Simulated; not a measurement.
## A computed series for RbAu5: response to strain

Start from RbAu$_{5}$ (space group P6/mmm, No. 191).

```
RbAu5
1.0
    5.76736     0.00000     0.00000
   -2.88368     4.99468     0.00000
    0.00000     0.00000     4.43359
Rb Au
1 5
Cartesian
  0.00000   0.00000   0.00000
  2.88368   1.66489   0.00000
  0.00000   3.32978   0.00000
  2.88368   0.00000   2.21679
  1.44184   2.49734   2.21679
 -1.44184   2.49734   2.21679
```

Cartesian axes are those of the cell as printed.

Strains are applied to the cell and any free atomic positions relax; under biaxial strain the out-of-plane vector relaxes too; under stress the whole cell relaxes.

Computed with DFT with PBEsol, PAW potentials and a 420 eV plane-wave cutoff, scalar-relativistic without spin-orbit coupling.

Notes on the quantities. energy relative to the base: free energy F.

```tsv
variant	energy relative to the base	volume per atom
base	0 meV/atom	21.29 Å³
biaxial strain +4.87 %, plane normal [001], relaxed out of plane	–	22.39 Å³
isotropic strain −2.95 %	+61 meV/atom	19.46 Å³
uniaxial stress, 8 GPa compression along z	+0.311 eV/atom	25.57 Å³
uniaxial stress, 1 GPa compression along x	+0.7 meV/atom	21.17 Å³
```

Without a gap, meshes like the base's 9×9×11 leave anisotropic stresses uncertain by several tenths of a GPa, and small strain energies with them. Stability under load was not tested beyond the relaxation. Under uniaxial stress, 8 GPa compression along z the cell changed shape so far that it is another structure.
